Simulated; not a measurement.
Start of a relaxation of (AlP)19/(GaAs)1 wurtzite (0001) superlattice on GaAs (AlP and GaAs held in this type, which need not be the stable form):

```xyz
40
Lattice="4.0496 0.0000 0.0000 -2.0248 3.5070 0.0000 0.0000 0.0000 62.2386" Properties=species:S:1:pos:R:3 pbc="T T T"
Al     0.0000     2.3380     0.0000
P      0.0000     2.3380     2.3313
Al     2.0248     1.1690     3.1001
P      2.0248     1.1690     5.4313
Al     0.0000     2.3380     6.2002
P      0.0000     2.3380     8.5314
Al     2.0248     1.1690     9.3002
P      2.0248     1.1690    11.6315
Al     0.0000     2.3380    12.4003
P      0.0000     2.3380    14.7316
Al     2.0248     1.1690    15.5004
P      2.0248     1.1690    17.8316
Al     0.0000     2.3380    18.6005
P      0.0000     2.3380    20.9317
Al     2.0248     1.1690    21.7005
P      2.0248     1.1690    24.0318
Al     0.0000     2.3380    24.8006
P      0.0000     2.3380    27.1319
Al     2.0248     1.1690    27.9007
P      2.0248     1.1690    30.2320
Al     0.0000     2.3380    31.0008
P      0.0000     2.3380    33.3321
Al     2.0248     1.1690    34.1009
P      2.0248     1.1690    36.4321
Al     0.0000     2.3380    37.2009
P      0.0000     2.3380    39.5322
Al     2.0248     1.1690    40.3010
P      2.0248     1.1690    42.6323
Al     0.0000     2.3380    43.4011
P      0.0000     2.3380    45.7324
Al     2.0248     1.1690    46.5012
P      2.0248     1.1690    48.8324
Al     0.0000     2.3380    49.6013
P      0.0000     2.3380    51.9325
Al     2.0248     1.1690    52.7013
P      2.0248     1.1690    55.0326
Al     0.0000     2.3380    55.8014
P      0.0000     2.3380    58.1327
Ga     2.0248     1.1690    58.9309
As     2.0248     1.1690    61.4404
```

Method: PBE (plane waves to 420 eV, PAW). No spin–orbit coupling. Its k-point mesh 9×9×1, Fermi–Dirac width 0.01 eV.

Held fixed: cell quantities a, b, angles; free forces relaxed under 0.02 eV/Å.

What does it relax into, and how much energy is released?

The energy falls by 0.324 eV, and the end has space group P3m1, which the start had and the run cannot lower.

```xyz
40
Lattice="4.0496 0.0000 0.0000 -2.0248 3.5070 0.0000 0.0000 0.0000 62.8415" Properties=species:S:1:pos:R:3 pbc="T T T"
Al     0.0000     2.3380    -0.0344
P      0.0000     2.3380     2.3638
Al     2.0248     1.1690     3.0967
P      2.0248     1.1690     5.4957
Al     0.0000     2.3380     6.2285
P      0.0000     2.3380     8.6278
Al     2.0248     1.1690     9.3606
P      2.0248     1.1690    11.7599
Al     0.0000     2.3380    12.4925
P      0.0000     2.3380    14.8917
Al     2.0248     1.1690    15.6243
P      2.0248     1.1690    18.0235
Al     0.0000     2.3380    18.7560
P      0.0000     2.3380    21.1551
Al     2.0248     1.1690    21.8876
P      2.0248     1.1690    24.2867
Al     0.0000     2.3380    25.0192
P      0.0000     2.3380    27.4182
Al     2.0248     1.1690    28.1507
P      2.0248     1.1690    30.5497
Al     0.0000     2.3380    31.2822
P      0.0000     2.3380    33.6812
Al     2.0248     1.1690    34.4137
P      2.0248     1.1690    36.8127
Al     0.0000     2.3380    37.5452
P      0.0000     2.3380    39.9442
Al     2.0248     1.1690    40.6768
P      2.0248     1.1690    43.0758
Al     0.0000     2.3380    43.8085
P      0.0000     2.3380    46.2074
Al     2.0248     1.1690    46.9401
P      2.0248     1.1690    49.3391
Al     0.0000     2.3380    50.0719
P      0.0000     2.3380    52.4708
Al     2.0248     1.1690    53.2040
P      2.0248     1.1690    55.6031
Al     0.0000     2.3380    56.3308
P      0.0000     2.3380    58.7327
Ga     2.0248     1.1690    59.4841
As     2.0248     1.1690    61.9798
```
